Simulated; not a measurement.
Alloy series in IrO2

Consider IrO₂ in the rutile structure (space group P4_2/mnm, No. 136; a = 4.472 Å, c = 3.154 Å).

The other end (x = 1) is OsO2 in the rutile structure (space group P4_2/mnm, No. 136; a model cell): 10.52 Å³/atom, gap zero.

Os replaces a fraction x of Ir; each row is one arrangement (x, atoms in the cell, starting space group or random), fully relaxed.

Method: PBEsol, without spin-orbit coupling, earlier PAW set.

Notes on the quantities. deviation of the volume from the linear: Vegard-type) interpolation.

| variant | deviation of the volume from the linear | shortest interatomic distance |
|---|---|---|
| base | – | 1.953 Å |
| x(Os) = 0.25, 12 atoms, Cmmm | +0.1 % | 1.925 Å |
| x(Os) = 0.5, 12 atoms, I4_1md | +0.1 % | 1.940 Å |
| x(Os) = 0.75, 12 atoms, C2/m | 0.0 % | 1.935 Å |

Each cell is one ordered arrangement of few atoms, which overstates ordering effects compared with a random alloy. Stability against distortions was not tested. No Hubbard U is applied, and correlation can decide whether such a compound is a metal. All final runs are without spin polarisation. An odd electron count without spin: Ir3OsO8 and IrOs3O8.
